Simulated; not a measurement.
## SrRuO₃ in the cubic perovskite structure (space group Pm-3m, No. 221; ferromagnetic; a cell from a computed database, its experimental status unchecked)

```xyz
5
Lattice="3.9071 0.0000 0.0000 0.0000 3.9071 0.0000 0.0000 0.0000 3.9071" Properties=species:S:1:pos:R:3 pbc="T T T"
Sr     1.9536     1.9536     1.9536
Ru     0.0000     0.0000     0.0000
O      1.9536     0.0000     0.0000
O      0.0000     1.9536     0.0000
O      0.0000     0.0000     1.9536
```

The values are results of PBEsol (PAW; 420 eV plane waves; scalar-relativistic without spin-orbit coupling), not measurements. k-mesh 12×12×12 (Γ-centred); smearing 0.05 eV (Fermi–Dirac).

```json
{
 "volume_per_atom": "11.93 Å³",
 "density": "6.59 g/cm³",
 "band_gap": "zero",
 "magnetic_state": "ferromagnetic",
 "total_energy": "-2198.560 eV/atom (σ→0; compares only within this code and set-up)"
}
```

The magnetic state is the one reached from the starting moments; the real material's order can differ, and small cells can't hold many antiferromagnetic ones. No phonon test of stability was made. No Hubbard U is applied, and correlation can decide whether such a compound is a metal. Many cubic perovskites are stable only at high temperature; tilts and polar distortions were not tested.
